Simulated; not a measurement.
# Effect of biaxial strain +2.08 %, plane normal [111], relaxed out of plane on CaSe

The reference is CaSe in the rock salt structure (space group Fm-3m, No. 225; a = 5.8685 Å). Axes: x, y, z lie along the cube axes.

Now apply this change: tensile biaxial strain of 2.08 % in the plane normal to [111], as in epitaxy on a mismatched substrate; the out-of-plane cell vector and the atoms relax.

All numbers come from PBEsol (PAW, spin-orbit coupling left out). k-mesh 10×10×10 (Γ-centred); smearing 0.05 eV (Fermi–Dirac).

```csv
quantity,base,changed,shift
space group,Fm-3m (No. 225),R-3m (No. 166),–
shortest interatomic distance,2.934 Å,2.960 Å,+0.0254 Å
energy relative to the base (free energy F),0 meV/atom,+6.3 meV/atom,+6.3 meV/atom
"pressure (mean of the normal stresses, compression positive)",0.00 GPa,-1.25 GPa,-1.25 GPa
band gap,1.88 eV,1.81 eV,-0.07 eV
gap character,–,"indirect, Γ → F",–
electron mass,"1.4 mₑ along k, 0.27 mₑ across (at X)","1.4 mₑ along k, 0.28 mₑ across (at F, the former X)",–
hole mass,–,"0.20 mₑ out of plane, 0.66 mₑ in plane (at Γ)",–
"valence-band top at Γ (three highest levels, from the VBM)","0.00, 0.00, 0.00 eV","0.00, -0.20, -0.20 eV",–
out-of-plane strain,–,-1.61 %,–
ratio −ε⊥/ε∥,–,0.77,–
mean in-plane stress (compression positive),–,-1.9 GPa,–
```

Final structure (turned so that z lies along the plane normal):

```
CELL_PARAMETERS angstrom
      4.23597     0.00000     0.00000
      2.11799     3.66846     0.00000
      2.11799    -1.22282     3.33375
ATOMIC_POSITIONS crystal
  Ca 0.00000 0.00000 0.00000
  Se 0.00000 0.50000 0.50000
```

Masses are band curvatures over ±0.01 Å⁻¹ around the edge. Along k means along the line from Γ to the band edge. Stability against distortions was not tested. Labels are those of the standard path for the cell's own space group.
